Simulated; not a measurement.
# MnAlGe, element substitutions

The reference is MnAlGe (space group P4/nmm, No. 129; ferromagnetic).

```xyz
6
Lattice="3.8495 0.0000 0.0000 0.0000 3.8495 0.0000 0.0000 0.0000 5.8215" Properties=species:S:1:pos:R:3 pbc="T T T"
Mn     1.9248     1.9248     0.0000
Mn     0.0000     0.0000     0.0000
Al     0.0000     1.9248     4.1124
Al     1.9248     0.0000     1.7091
Ge     1.9248     0.0000     4.2285
Ge     0.0000     1.9248     1.5930
```

Each row replaces one element on all its sites; cell and atoms are relaxed.

Method: PBEsol (plane waves to 420 eV, PAW, no SOC).

Candidates:
(a) Al → P
(b) Al → B
(c) Ge → Se

Before the change:

```
Item                  Result
-------------------  -------
Lattice parameter a  3.850 Å
```

### Question
Order them by lattice parameter a, highest first.

### Answer
(c) Ge → Se (4.062 Å), (a) Al → P (3.951 Å), (b) Al → B (3.721 Å)

The magnetic state is the one reached from the starting moments; the real material's order can differ, and small cells can't hold many antiferromagnetic ones. Whether these cells are dynamically stable was not tested. As relaxed here, MnGeP, MnGeB and MnAlSe are hypothetical phases, not in the database extracts checked. Seeded moments were not kept for Al → P, Al → B and Ge → Se. Spin-polarised in the final run: base; the other runs are not.

The program is an electronic-structure code.
